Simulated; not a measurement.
**Convergence study of the k-point mesh for the (100) slab of HfB2 (cut from a parent of space group no. 191; 9 atoms in the cell)**

```yaml
crystal:
  lattice:
    - [3.14942, 0.00000, 0.00000]
    - [0.00000, 3.49044, 0.00000]
    - [0.00000, 0.00000, 21.27328]
  atoms:
    - { symbol: Hf, position: [0.25000, 0.00000, 0.37179] }
    - { symbol: B, position: [0.75000, 0.50000, 0.32905] }
    - { symbol: B, position: [0.75000, 0.50000, 0.41452] }
    - { symbol: Hf, position: [0.75000, 0.00000, 0.50000] }
    - { symbol: B, position: [0.25000, 0.50000, 0.45726] }
    - { symbol: B, position: [0.25000, 0.50000, 0.54274] }
    - { symbol: Hf, position: [0.25000, 0.00000, 0.62821] }
    - { symbol: B, position: [0.75000, 0.50000, 0.58548] }
    - { symbol: B, position: [0.75000, 0.50000, 0.67095] }
```

Computed with PBE (plane waves, PAW).

Base settings: basis.ecutwfc = 420 eV; kpoints.mp_grid.grid = 10 9 1; hamiltonian.xc = pbe; hamiltonian.pseudopotentials = {kind: paw} (the program's default PAW files); scf.occupations.method = gaussian; scf.occupations.width = 0.1 eV.

Only quantities that move along the ladder and can be compared are tabulated.

The count of work is k-points × plane waves × bands × iterations; it is no time. Core times come from one kind of shared machine, to one figure; runs under 30 s give none.

The starting cell has typed, rounded lattice constants, without a prior relaxation at this level. The slab is cut from that crystal, and its faces are unrelaxed. Its lattice was rescaled by up to half a per cent. Spin polarisation is off, though cut faces can carry moments; the slab shows no gap. In the base run, forces exceed 1 eV/Å.

Steps (kpoints.mp_grid.grid): 2 2 1; 3 3 1; 4 3 1; 4 4 1; 5 4 1; 6 5 1; 7 6 1; 8 7 1; 9 8 1; 10 9 1; 12 11 1; 14 13 1; 17 15 1; 20 18 1; 23 21 1; 27 24 1.

Q: What is the coarsest kpoints.mp_grid.grid that holds the forces within 0.02 eV/Å?

A: Not settled: the last two steps still differ by 0.012 eV/Å, over half the tolerance, so the ladder does not show it.

Q: What is the coarsest kpoints.mp_grid.grid that holds the free energy within 5 meV/atom of the last step, with all finer ones?

A: 6 5 1, at 0.075 of the last step's count of work; the step before is off by 8.3 meV/atom.

| kpoints.mp_grid.grid | free energy less the last step's (meV/atom) | largest difference of a force vector from the last step's (eV/Å) | count of work / last | core time / last (rough) |
|---|---|---|---|---|
| 2 2 1 | 95.45 | 0.701 | 0.031 | – |
| 3 3 1 | -8.21 | 0.153 | 0.025 | – |
| 4 3 1 | 3.93 | 0.118 | 0.033 | – |
| 4 4 1 | -6.43 | 0.282 | 0.064 | – |
| 5 4 1 | 8.30 | 0.153 | 0.064 | – |
| 6 5 1 | 3.07 | 0.123 | 0.075 | – |
| 7 6 1 | 3.92 | 0.099 | 0.11 | – |
| 8 7 1 | 4.62 | 0.035 | 0.13 | – |
| 9 8 1 | 3.83 | 0.101 | 0.16 | – |
| 10 9 1 | 1.67 | 0.054 | 0.19 | – |
| 12 11 1 | -0.49 | 0.036 | 0.23 | – |
| 14 13 1 | -0.29 | 0.027 | 0.35 | 0.3 |
| 17 15 1 | 0.60 | 0.011 | 0.40 | 0.4 |
| 20 18 1 | -0.22 | 0.013 | 0.60 | 0.6 |
| 23 21 1 | -0.09 | 0.012 | 0.83 | 0.8 |
| 27 24 1 | 0.00 | 0.000 | 1.0 | 1 |

Keys are those of the program.
